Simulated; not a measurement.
## CrB4 (space group Immm, No. 71; non-magnetic)

```cif
data_B4Cr
_chemical_formula_sum 'Cr1 B4'
_space_group_name_H-M_alt 'P 1'
_space_group_IT_number 1
_cell_length_a 3.87341
_cell_length_b 3.87341
_cell_length_c 3.87341
_cell_angle_alpha 137.151
_cell_angle_beta 105.149
_cell_angle_gamma 90.317
loop_
_space_group_symop_operation_xyz
  'x, y, z'
loop_
_atom_site_label
_atom_site_type_symbol
_atom_site_fract_x
_atom_site_fract_y
_atom_site_fract_z
_atom_site_occupancy
Cr1 Cr 0.00000 0.00000 0.00000 1
B1 B 0.53823 0.34232 0.19591 1
B2 B 0.46177 0.65768 0.80409 1
B3 B 0.14640 0.34232 0.80409 1
B4 B 0.85360 0.65768 0.19591 1
```

The values are results of an electronic-structure code, PBEsol, PAW, cutoff 420 eV, scalar-relativistic without spin-orbit coupling, not measurements. Settings: 13×13×13 k-points, 0.05 eV Fermi–Dirac smearing.

```json
{
  "volume_per_atom": "7.28 Å³",
  "density": "4.35 g/cm³",
  "band_gap": "zero",
  "total_energy": "-792.320 eV/atom (σ→0; compares only within this code and set-up)"
}
```

This is the older Immm model of CrB4, held in its symmetry; the real compound takes a distorted, less symmetric variant of it (space group Pnnm). Stability against distortions was not tested here. Seeded moments were not kept for the base. The final runs are not spin-polarised.
